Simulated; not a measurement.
Input for TiSe2 alone, frozen as in the stack (TiSe2 octahedral (1T)):

Input:
```yaml
crystal:
  lattice:
    - [3.591835111, 0.0, 0.0]
    - [-1.795917556, 3.110620453, 0.0]
    - [0.0, 0.0, 26.1]
  atoms:
    - { symbol: Se, position: [0.0, 0.0, 0.54383024] }
    - { symbol: Ti, position: [0.666666667, 0.333333333, 0.602325636] }
    - { symbol: Se, position: [0.333333333, 0.666666667, 0.660836311] }
  symmetry: { detect: true }
basis:
  ecutwfc: 420
  ecutrho_ratio: 4
  xc_grid: 2
kpoints:
  mp_grid: { grid: [15, 15, 1] }
hamiltonian:
  xc: pbe
  dispersion: none
  pseudopotentials: { kind: paw }
scf:
  n_extra_bands: 15
  occupations: { method: fermi_dirac, width: 0.05 }
output:
  forces: true
  eigenvalues: true
efield:
  axis: 3
  dipole_correction: true
```

Computed with PBE (plane waves to 420 eV, PAW). Scalar-relativistic, without spin–orbit coupling; the runs are not spin-polarised. Its k-point mesh 15×15×1, Fermi–Dirac width 0.05 eV. A dipole correction is on.

**Question.** What does the end of the output print (band table and long remarks left out, numbers rounded to eight decimals)?

**Answer.** 
```
SCF converged after 7 iterations
an eigenvalue changed by more than its tolerance at an iteration that met the thresholds in force, so the SCF went on 1 time …
Free energy (F): -13441.180183 eV
Harris-Foulkes:  -13441.180183 eV  (|F-HF|=1.76e-9)
Internal energy: -13441.174181 eV  (E = F + TS)
E sigma→0 (E₀):  -13441.177182 eV
Entropy (-TS):   -0.006002 eV (-2.001 meV/atom)
Fermi energy:    -2.041474 eV
Dipole field:    D = 0.000032 V/Å  (p = 0.000052 e·Å, saw-weighted, corrected)
Work function:   Φ+ = 5.3867 eV   Φ− = 5.3875 eV
Levels:          The Fermi level and band energies are counted from a zero that moves with the ramp; work functions are not
--- Per-component energies (eV) ---
  E_band       = -1432.808975
  E_kinetic    = 507.443799
  E_local      = -51070.645167  (includes V_loc(G=0)·N_el)
  E_nonlocal   = -1185.318542
  E_hartree    = 25182.370595
  E_xc         = -306.080661
  E_vxc        = -318.473651  (∫ρ·V_xc dr)
  E_paw        = -4868.742274  (= ΣΔE_a)
  E_vpaw       = 269.445836  (= ΣTr[D̂ρ^β])
  E_aug_tail   = -0.001074  (compensation charges beyond the density's cutoff)
  E_efield     = 0.000000  (sawtooth field / dipole correction)
  E_vefield    = 0.000000  (∫n·V_field dr)
  E_ewald      = 18299.799142
  E_smearing   = -0.006002  (= −TS)
  E_closure    = 0.000000  (closes the sum)
  Σ components = -13441.180183   (vs F -13441.180183, Δ=0.00e0)
--- Forces (eV/Å), atoms counted from 1 ---
  atom   1  Se     0.00000000    0.00000000     0.00574973
  atom   2  Ti     0.00000000    0.00000000     0.00220974
  atom   3  Se    0.00000000     0.00000000    -0.00799439
  max |Σ_I F_I| component: 3.49e-5 eV/Å
```

Cost: about 40 core-seconds (a rough figure).
